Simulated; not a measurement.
Consider AlP in the zinc blende structure (space group F-43m, No. 216; a = 5.507 Å).

All numbers come from PBE (plane waves to 420 eV, PAW, no spin-orbit coupling), earlier PAW set.

For the base:

- Smallest direct gap = 3.09 eV

It is then changed as follows: a hydrostatic pressure of 2.1 GPa.

Q: Estimate the mean deformation potential ΔEg/Δln V of the fundamental gap, which is indirect (Γ to X), between the base and the compressed cell.

A: The mean deformation potential ΔEg/Δln V of the indirect gap amounts to +1.9 eV: this gap shrinks under pressure.

Q: What happens to the smallest direct gap?

A: The smallest direct gap grows by 0.206 eV (3.09 eV → 3.29 eV).

Load acts through the strain it causes; cell and atoms are relaxed under it. Stability against distortions was not tested. AlP turns to a denser phase only at pressures well above this one.

The program is a first-principles code.
